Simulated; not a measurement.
NbAl₃ (I4/mmm, No. 139; structure not from a measured cell): lattice parameter a by level of theory

No measured value is used here.

| level (code) | value (Å) |
|---|---|
| LDA | 3.793 |
| PBE | 3.852 |
| PBEsol | 3.823 |
| PBE-D3(BJ) | 3.806 |
| r²SCAN | ___ |
| r²SCAN+rVV10 | ___ |

Question: What belongs in the gaps?

Answer: 
- r²SCAN, value (Å): 3.834
- r²SCAN+rVV10, value (Å): 3.828

LDA, PBE, PBEsol, PBE-D3(BJ), r²SCAN, r²SCAN+rVV10: the relaxation could not lower the start's symmetry, so the cell can be a saddle point above a distorted one. Cutoffs differ between the levels. The program's density-functional and Hartree–Fock values are scalar-relativistic unless marked +SOC, with PAW data made under PBE.
